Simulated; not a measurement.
A 16-atom cell of Ga(P,As) started in the wurtzite structure, site fractions P 0.500, As 0.500, short-range order -0.17 among the nearest mixed sites of the first mixed sublattice (0 is random, a negative value favours unlike neighbours), space group P1 at the end. The mixed sublattice has 8 sites.

The mixing enthalpy is taken against the end members in the wurtzite type (which need not be the stable form of GaP and GaAs), relaxed in the same cell and mesh.

Levels used, each named beside its values: PBE (plane waves to 420 eV, PAW); HSE06 (plane waves to 420 eV, PAW). Geometries and values that name no level are of the first. No spin–orbit coupling; PBE gaps are too small against experiment. Its k-point mesh 3×4×4, Fermi–Dirac width 0.01 eV. HSE06 ran on meshes of its own (2×3×3); its edges and gaps are taken over the mesh and over extra points off it, mostly where PBE has its edges.

```json
[
 {"cell": "GaP", "energy at zero smearing (eV)": "-36316.305"},
 {"cell": "GaAs", "energy at zero smearing (eV)": "-69118.652"},
 {"cell": "Ga2AsP", "energy at zero smearing (eV)": "-52717.381"}
]
```

### Question
Work out the mixing enthalpy per mixed site and the interaction parameter Ω of a regular solution.

### Answer
With x = 4/8 of the second end member, ΔH = [-52717.381 − 4/8 × (-36316.305) − 4/8 × (-69118.652)] / 8 = 12.2 meV against the separate end members. Ω = ΔH / x(1 − x) = 49 meV.
